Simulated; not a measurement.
The reference is BeTe in the zinc blende structure (space group F-43m, No. 216; a = 5.664 Å). Axes: x, y, z lie along the cube axes.

Computed with PBE (PAW; 420 eV plane waves; without spin-orbit coupling).

For the base:

- Band gap = 2.03 eV
- Smallest direct gap = 3.64 eV

One thing is altered: biaxial strain +2.08 %, plane normal [111], relaxed out of plane (Cartesian); in-plane vectors clamped, the third vector and the atoms free.

### Question
Estimate the effect on the band gap and smallest direct gap.

### Answer
The band gap drops by 0.07 eV, from 2.03 eV to 1.96 eV; the smallest direct gap shrinks by 0.41 eV to 3.23 eV.

Spin-orbit coupling, missing from the scalar runs, can matter with Te. No phonon test of stability was made.
